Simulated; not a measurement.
```xyz
6
Lattice="3.6177 0.0000 0.0000 -1.8089 3.1330 0.0000 0.0000 0.0000 27.6200" Properties=species:S:1:pos:R:3 pbc="T T T"
S      1.8089     1.0443     8.7312
Hf     0.0000     0.0000    10.1861
S      0.0000     2.0887    11.6401
Te     0.0000     2.0887    15.2998
Mo     1.8089     1.0443    17.0738
Te     0.0000     2.0887    18.8491
```

Levels used, each named beside its values: PBE+D3(BJ) (plane waves to 420 eV, PAW); PBE (plane waves to 420 eV, PAW); r2SCAN (plane waves to 500 eV, PAW); PBE+D3(BJ) with spin-orbit coupling (plane waves to 420 eV, PAW); HSE06 (plane waves to 420 eV, PAW). Geometries and values that name no level are of the first. Values not marked SOC have no spin–orbit coupling; the runs are not spin-polarised. Its k-point mesh 9×9×1, Fermi–Dirac width 0.01 eV. HSE06 ran on meshes of its own (9×9×1); its edges and gaps are taken over the mesh and over extra points off it, mostly where PBE has its edges. A dipole correction is on.

Problem. Name the layers and their stacking, and give its binding, gap and band alignment.

Solution. MoTe2 (1×1) on HfS2 (1×1), started at antiparallel, no shift (HfS2 octahedral (1T); MoTe2 trigonal-prismatic (1H); facing Te atop S, which symmetry holds and which is mostly a maximum against sliding; layers strained to one cell).
The step of the vacuum level across the stack (top less bottom) comes out as -0.28 eV. The in-plane strain of MoTe2 against the same sheet relaxed alone comes out as +3.3 % and the interaction energy of the frozen layers is -18.8 meV/Å². The interaction energy without the D3 term at this geometry is +3.1 meV/Å² and the interaction energy at r2SCAN, without a dispersion term, at this geometry comes out as +0.9 meV/Å². The r2SCAN gap over the mesh and listed points off it comes out as 0.22 eV, the spacing and interaction energy when relaxed at plain PBE (a flat surface, so the spacing is loose) is 4.6 Å and -0.6 meV/Å² and the PBE gap over the mesh and listed points off it comes out as 0.12 eV, indirect (lowest direct gap 0.58 eV). The valence and conduction edges under the vacuum level of the lower face is 5.26 and 5.14 eV and the HSE06 gap at the same geometry is 0.49 eV. The PBE+SOC gap at the same geometry is closed or nearly so and the valence and conduction offsets, upper less lower, from the shift of the potential inside the sheets is +1.09 and +0.81 eV. The pair of offsets from the separate layers' vacuum levels is +1.36 and +1.08 eV. The alignment is type II (staggered).
